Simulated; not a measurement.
## PBE against PBEsol: GaAs, biaxial strain −0.80 %, plane normal [111], relaxed out of plane

Consider GaAs in the zinc blende structure (space group F-43m, No. 216; a = 5.746 Å). Axes: x, y, z lie along the cube axes.

(Cell as relaxed with PBE.)

Levels (PAW, earlier PAW set): PBE (420 eV, no spin-orbit coupling); PBEsol (420 eV, spin-orbit coupling left out).

Each level relaxes its own structure.

| base | PBE | PBEsol |
|---|---|---|
| volume per atom | 23.71 Å³ | 22.66 Å³ |
| lattice parameter a | 5.746 Å | 5.659 Å |
| band gap | 0.16 eV | 0.42 eV |

Modification: biaxial strain −0.80 %, plane normal [111], relaxed out of plane (Cartesian); in-plane vectors clamped, the third vector and the atoms free.

```csv
quantity,PBE,PBEsol
shortest interatomic distance,2.475 Å,2.438 Å
out-of-plane strain,+0.33 %,+0.37 %
"valence-band top at Γ (three highest levels, from the VBM)","0.00, 0.00, -0.09 eV","0.00, 0.00, -0.10 eV"
```

PBE's shortest interatomic distance lies 0.037 Å above PBEsol's (1.5 %); PBE's out-of-plane strain lies 0.046 % below PBEsol's. Neither level is exact; PBEsol is the comparison here, not a measurement.

Gaps are read on the SCF mesh and a high-symmetry path. Whether these cells are dynamically stable was not tested. The zero or small gap of GaAs can change with the level of theory.
